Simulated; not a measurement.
Base system: Al2Au (space group Fm-3m, No. 225; a = 6.0611 Å; relaxed with 0.1 eV smearing). Axes: x, y, z lie along the cube axes.

Level of theory: Kohn–Sham DFT with the PBE functional, run with PAW and 420 eV plane waves, scalar-relativistic without spin-orbit coupling.

Strains are applied to the cell and any free atomic positions relax.

One change was made to it. Results:

| quantity | base | after |
|---|---|---|
| largest internal atomic displacement | – | 0.016 Å |
| energy relative to the base (free energy F) | 0 meV/atom | +0.9 meV/atom |
| shortest interatomic distance | 2.625 Å | 2.619 Å |

Task: Name the change that was made.
A. tensor shear ε_xy = +1.71 %
B. tensor shear ε_xy = +2.00 %
C. tensor shear ε_xy = +0.86 %
D. tensor shear ε_xy = +1.43 %

Result: C, tensor shear ε_xy = +0.86 %. For comparison, the energy relative to the base in the other runs: tensor shear ε_xy = +1.71 % gives +3.4 meV/atom; tensor shear ε_xy = +1.43 % gives +2.4 meV/atom; tensor shear ε_xy = +2.00 % gives +4.6 meV/atom.

Stability against distortions was not tested.
